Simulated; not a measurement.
Structures of equal composition on the (0001) surface of hcp Ti: a layer of Ta in place of the second plane; a layer of Ta in place of the third plane. The slabs share one bottom face, and each structure is named by its start. These are constructed structures in small cells; real faces may alloy, dewet or reconstruct in larger ones, and not all known structures of the face are among them. Slabs of about 12 Å with all that they carry, Fermi-Dirac smearing of 0.1 eV. Bottom of the slabs: a bare face, its two planes held. Relaxed from the named starts with such symmetry as they have, on meshes of like density; energies extrapolated to zero smearing; no spin-orbit coupling, no U. Spin-polarised runs, if any, are marked in brackets, and their order is one that fits the cell; the others ran without spin.

The numbers are results of PBE (plane waves to 420 eV, PAW), not measurements.

### Question
Rank these by energy per 1x1 cell (lowest first), as PBE gives it.

### Answer
a layer of Ta in place of the third plane (0.000 eV), a layer of Ta in place of the second plane (0.026 eV)
